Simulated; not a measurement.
Charge-transition levels above the valence-band maximum in HfSiO4 (I4_1/amd) (eV), each at one geometry relaxed with PBE and evaluated with PBE, r2SCAN. Host gaps: PBE 5.31 eV, r2SCAN 5.87 eV. Details: 96-site cell; 2×2×2 shifted k-points; charged states image-corrected; no spin–orbit coupling; energies good to tenths of an eV; flagged in the runs: for some of the defects a host whose relaxation on this sampling wasn't shown to rest, a strain field that reaches the edge of the cell. The rows are drawn at random from this host's settled ones; left out are rows whose spin state changes with the functional and levels within 0.3 eV of a band edge at the highest level.

| defect | PBE | r2SCAN |
|---|---|---|
| O interstitial started as a split pair with O (0/−1) | 2.08 | 2.39 |
| C on the O site (−1/−2) | 3.20 | 3.69 |
| C on the O site (0/−1) | 2.29 | 2.69 |
| N on the O site (0/−1) | 1.33 | 1.76 |
| N on the O site (+1/0) | 0.29 | 0.54 |

PBE less r2SCAN: over the 5 rows with both numbers, mean -0.37 eV, median -0.39 eV, mean size 0.37 eV, from -0.49 to -0.25 eV.
